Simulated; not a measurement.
Take Ba in the bcc (W type) structure (space group Im-3m, No. 229) as the base.

```
Ba
1.0
   -2.44083     2.44083     2.44083
    2.44083    -2.44083     2.44083
    2.44083     2.44083    -2.44083
Ba
1
Cartesian
  0.00000   0.00000   0.00000
```

The other end (x = 1) is Sr in the bcc (W type) structure (space group Im-3m, No. 229; a model cell): 51.09 Å³/atom, gap zero; this end may not be an ambient phase.

Computed with PBEsol/PAW, no spin-orbit coupling, earlier PAW set.

For the base:

```
Item                Value
---------------  --------
Volume per atom  58.17 Å³
```

Now apply this change: a fraction x = 0.25 of the Ba sites is given to Sr, ordered in a cell of 4 atoms (starting symmetry Immm) and fully relaxed.

Tabulated Pauling electronegativity and covalent radius: Ba 0.89, 2.15 Å; Sr 0.95, 1.95 Å.

Starting cell:

```
CELL_PARAMETERS angstrom
      0.00000     0.00000    -4.83169
     -4.83169     4.83169     0.00000
      7.24754     2.41585     2.41585
ATOMIC_POSITIONS crystal
  Ba 0.00000 0.00000 0.00000
  Ba 0.50000 0.50000 0.00000
  Ba 0.25000 0.75000 0.50000
  Sr 0.75000 0.25000 0.50000
```

Problem. How does this affect the volume per atom?

Solution. The volume per atom falls by 1.845 Å³, from 58.17 Å³ to 56.32 Å³.

These are small ordered cells, not random alloys; other orderings at the same x differ. Stability against distortions was not tested. This is not the structure that Sr has at room temperature and ambient pressure.
